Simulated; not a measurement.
**MoTe2 (√13×√13) on MoS2 (4×4), twisted by 166.1° (MoS2 trigonal-prismatic (1H); MoTe2 trigonal-prismatic (1H); layers strained to one cell)**

Calculation: PBE+D3(BJ) (plane waves to 420 eV, PAW). Spin–orbit coupling is left out; the runs are not spin-polarised; with elements this heavy it can move edges by tenths of an eV. Its k-point mesh 3×3×1, Fermi–Dirac width 0.01 eV. A dipole correction is on.

| Quantity | Value |
|---|---|
| height from the highest S atom of MoS2 to the lowest Te atom of MoTe2 (the facing planes are slightly rippled) | 3.33 Å |
| step of the vacuum level across the stack (top less bottom) | -0.19 eV |
| in-plane strain of MoTe2 against the same sheet relaxed alone | -0.1 % |
| interaction energy of the frozen layers | -28.0 meV/Å² |
| interaction energy without the D3 term at this geometry | +6.0 meV/Å² |
| PBE gap over the mesh and listed points off it | 0.86 eV |
| valence and conduction edges under the vacuum level of the lower face | 5.01 and 4.16 eV |
| valence and conduction offsets, upper less lower, from the shift of the potential inside the sheets | +0.92 and +0.34 eV |
| pair of offsets from the separate layers' vacuum levels | +1.10 and +0.52 eV |
| alignment | type II (staggered) |

```xyz
87
Lattice="12.6159 0.0000 0.0000 -6.3080 10.9257 0.0000 0.0000 0.0000 27.9400" Properties=species:S:1:pos:R:3 pbc="T T T"
S      1.5766     0.9097     8.9262
S      0.0102     3.6311     8.9087
S     -1.5810     6.3596     8.8908
S     -3.1684     9.1014     8.9087
S      4.7210     0.9201     8.9171
S      3.1671     3.6445     8.9172
S      1.5909     6.3767     8.8908
S     -0.0099     9.1151     8.8908
S      7.8762     0.9205     8.9172
S      6.3080     3.6419     8.9255
S      4.7442     6.3772     8.9171
S      3.1583     9.1190     8.9087
S     11.0398     0.9105     8.9262
S      9.4586     3.6285     8.9171
S      7.8806     6.3607     8.9172
S      6.3075     9.1055     8.9262
Mo     0.0031     1.8204    10.4927
Mo    -1.5694     4.5422    10.4681
Mo    -3.1511     7.2718    10.4681
Mo    -4.7330    10.0129    10.4927
Mo     3.1504     1.8275    10.4919
Mo     1.5859     4.5609    10.4681
Mo     0.0000     7.2838    10.4438
Mo    -1.5896    10.0137    10.4681
Mo     6.2976     1.8218    10.4909
Mo     4.7369     4.5610    10.4909
Mo     3.1590     7.2955    10.4681
Mo     1.5652    10.0187    10.4681
Mo     9.4581     1.8146    10.4919
Mo     7.8894     4.5430    10.4909
Mo     6.3154     7.2836    10.4919
Mo     4.7299    10.0182    10.4927
S      1.5796     0.9109    12.0624
S      0.0173     3.6543    12.0385
S     -1.5600     6.3641    12.0148
S     -3.1519     9.0836    12.0385
S      4.7179     0.9013    12.0528
S      3.1562     3.6613    12.0527
S      1.5765     6.3927    12.0148
S     -0.0165     9.0947    12.0148
S      7.8671     0.9027    12.0527
S      6.3080     3.6419    12.0673
S      4.7296     6.3892    12.0528
S      3.1346     9.1136    12.0385
S     11.0373     0.9125    12.0624
S      9.4764     3.6351    12.0528
S      7.9006     6.3617    12.0527
S      6.3070     9.1023    12.0624
Te     0.0000     0.0000    15.3943
Te    -0.9943     3.3661    15.4108
Te    -1.9528     6.7382    15.4280
Te    -2.8957    10.1037    15.4108
Te     2.4263     2.5179    15.4059
Te     1.4489     5.8654    15.4280
Te     0.5039     9.2478    15.4280
Te     5.8382     1.6889    15.4092
Te     4.8515     5.0252    15.4092
Te     3.8900     8.3816    15.4108
Te     9.2222     0.8423    15.4059
Te     8.2342     4.2116    15.4092
Te     7.2753     7.5655    15.4059
Mo    -4.8494     9.5303    17.2160
Mo     0.4792     1.9609    17.2160
Mo    -0.4968     5.3213    17.2330
Mo    -1.4511     8.6953    17.2330
Mo     3.8901     1.1286    17.2286
Mo     2.9127     4.4714    17.2335
Mo     1.9480     7.8348    17.2330
Mo     7.2872     0.2867    17.2335
Mo     6.3080     3.6419    17.2380
Mo     5.3403     6.9924    17.2286
Mo     4.3702    10.3603    17.2160
Mo     9.6934     2.8046    17.2286
Mo     8.7240     6.1675    17.2335
Te     0.0000     0.0000    19.0331
Te    -0.9756     3.3573    19.0433
Te    -1.9449     6.7311    19.0495
Te    -2.9126    10.0919    19.0433
Te     2.4178     2.5143    19.0447
Te     1.4511     5.8758    19.0495
Te     0.4938     9.2445    19.0495
Te     5.8266     1.6795    19.0540
Te     4.8492     5.0400    19.0540
Te     3.8882     8.4022    19.0433
Te     9.2296     0.8367    19.0447
Te     8.2481     4.2062    19.0540
Te     7.2765     7.5747    19.0447
```
